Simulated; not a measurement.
Functionals compared on monolayer 1H WSe2, in the program (plane waves, PAW). The structure was relaxed with PBE; the other rows are single points on it. Cutoff 420 eV (500 eV for r2SCAN). HSE06 used the coarser mesh 6x6x1.

Model: 3-atom slab, 12x12x1 mesh, Fermi-Dirac 0.025 eV, dipole correction, all atoms relaxed; start symmetry kept, larger cells not searched; no spin, no spin-orbit, no U. These notes are the PBE run's.

```tsv
functional	gap of the slab on its k-mesh (eV)	highest filled level below the top vacuum level (eV)	rough cost of the single point
PBE	1.55	5.09	–
LDA	1.54	5.37	very roughly 15 core-seconds
PBEsol	1.54	5.16	around 15 core-seconds (rough)
r2SCAN	___	___	very roughly 27 core-seconds
```

Q: What belongs in the gaps?

A: 
- r2SCAN, gap of the slab on its k-mesh (eV): 1.66
- r2SCAN, highest filled level below the top vacuum level (eV): 5.30

The program is a code for electronic structure.
